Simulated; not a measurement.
Starting structure for the (21-32) surface of hcp Tl in its 1x1 cell, outermost plane spacing 0.72 Å in the ideal cut.

```yaml
crystal:
  lattice:
    - [6.70285, 0.00000, 0.00000]
    - [2.88092, 8.66345, 0.00000]
    - [0.00000, 0.00000, 26.50000]
  atoms:
    - { symbol: Tl, position: [0.61583, 0.64633, 0.30254] }
    - { symbol: Tl, position: [0.07916, 0.73166, 0.32978] }
    - { symbol: Tl, position: [0.31082, 0.02433, 0.34339] }
    - { symbol: Tl, position: [0.77414, 0.10966, 0.37063] }
    - { symbol: Tl, position: [0.00581, 0.40232, 0.38425] }
    - { symbol: Tl, position: [0.46913, 0.48765, 0.41148] }
    - { symbol: Tl, position: [0.70079, 0.78032, 0.42510] }
    - { symbol: Tl, position: [0.16412, 0.86565, 0.45234] }
    - { symbol: Tl, position: [0.39578, 0.15831, 0.46596] }
    - { symbol: Tl, position: [0.85910, 0.24364, 0.49319] }
    - { symbol: Tl, position: [0.09077, 0.53631, 0.50681] }
    - { symbol: Tl, position: [0.55409, 0.62164, 0.53404] }
    - { symbol: Tl, position: [0.78575, 0.91430, 0.54766] }
    - { symbol: Tl, position: [0.24908, 0.99963, 0.57490] }
    - { symbol: Tl, position: [0.48074, 0.29230, 0.58852] }
    - { symbol: Tl, position: [0.94407, 0.37763, 0.61575] }
    - { symbol: Tl, position: [0.17573, 0.67029, 0.62937] }
    - { symbol: Tl, position: [0.63905, 0.75562, 0.65661] }
    - { symbol: Tl, position: [0.87072, 0.04829, 0.67022] }
    - { symbol: Tl, position: [0.33404, 0.13362, 0.69746] }
```

All values below come from PBE (plane waves to 420 eV, PAW).

Slab: 20 atoms, 10.5 Å thick at the start (thin: gaps and levels are the slab's own); k 6x5x1, smearing 0.1 eV, dipole-corrected; all atoms relaxed; symmetry of the start imposed; no spin, no spin-orbit, no U.

Task: Which atoms move most when this structure relaxes, how far, and what energy is gained?

Result: the energy falls by 0.16 eV. Moves over a fifth of the largest (Å, atoms counted from 1):

```csv
atom,Δx,Δy,Δz
Tl1,-0.03,0.41,0.30
Tl20,0.03,-0.41,-0.30
Tl3,-0.11,0.22,0.20
Tl18,0.11,-0.22,-0.20
Tl7,-0.07,0.08,0.19
Tl14,0.07,-0.08,-0.19
Tl2,-0.07,0.04,0.15
Tl19,0.07,-0.04,-0.15
Tl4,-0.14,0.05,-0.04
Tl17,0.14,-0.05,0.04
Tl6,-0.07,0.01,-0.11
Tl15,0.07,-0.01,0.11
Tl9,-0.02,0.09,0.07
Tl12,0.02,-0.09,-0.07
```

Path of the relaxation:

```json
[
 {"step": "1", "E − E_final (eV)": "0.162", "largest force component (eV/Å)": "0.230"},
 {"step": "2", "E − E_final (eV)": "0.080", "largest force component (eV/Å)": "0.157"},
 {"step": "3", "E − E_final (eV)": "0.015", "largest force component (eV/Å)": "0.051"},
 {"step": "4", "E − E_final (eV)": "0.008", "largest force component (eV/Å)": "0.033"},
 {"step": "5", "E − E_final (eV)": "0.007", "largest force component (eV/Å)": "0.031"},
 {"step": "6", "E − E_final (eV)": "0.002", "largest force component (eV/Å)": "0.017"},
 {"step": "7", "E − E_final (eV)": "0.000", "largest force component (eV/Å)": "0.009"},
 {"step": "8", "E − E_final (eV)": "0.000", "largest force component (eV/Å)": "0.006"}
]
```
